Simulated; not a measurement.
**Thickness series in GaSe**

Base system: GaSe in the beta-GaS type structure (space group P6_3/mmc, No. 194; layered, stacked along the Cartesian z axis).

```cif
data_Ga4Se4
_chemical_formula_sum 'Ga4 Se4'
_space_group_name_H-M_alt 'P63/mmc'
_space_group_IT_number 194
_space_group_name_Hall '-P 6c 2c'
_cell_length_a 3.75358
_cell_length_b 3.75358
_cell_length_c 16.11790
_cell_angle_alpha 90.000
_cell_angle_beta 90.000
_cell_angle_gamma 120.000
loop_
_atom_site_label
_atom_site_type_symbol
_atom_site_symmetry_multiplicity
_atom_site_Wyckoff_symbol
_atom_site_fract_x
_atom_site_fract_y
_atom_site_fract_z
_atom_site_occupancy
Ga1 Ga 4 f 0.33333 0.66667 0.17457 1
Se1 Se 4 f 0.66667 0.33333 0.10270 1
```

Free-standing slabs (4 atom(s) a layer) normal to the stacking axis with 15 Å of vacuum; in-plane cell relaxed.

Method: r2SCAN+rVV10, no spin-orbit coupling.

Notes on the quantities. excess energy per area of both faces: slab less bulk energy over the cell's area: twice a surface energy; electron mass: in plane.

```tsv
change	excess energy per area of both faces	smallest direct gap	gap character	band gap	electron mass
base	–	1.47 eV	–	1.47 eV	–
1 layer	0.24 J/m²	2.68 eV	indirect, K–Γ (79 % along) → Γ	2.59 eV	0.17 mₑ (at Γ)
2 layers	0.25 J/m²	2.12 eV	indirect, Γ–M (12 % along) → Γ	2.09 eV	0.15 mₑ (at Γ)
3 layers	0.25 J/m²	1.87 eV	indirect, K–Γ (90 % along) → Γ	1.86 eV	0.15 mₑ (at Γ)
4 layers	0.25 J/m²	1.74 eV	indirect, Γ → M	1.73 eV	–
```

Slab and bulk use different k-meshes, which limits the precision of the excess energy. Effective masses come from finite differences of ±0.01 Å⁻¹. Stability against distortions was not tested. k-point labels follow each cell's own Brillouin zone.
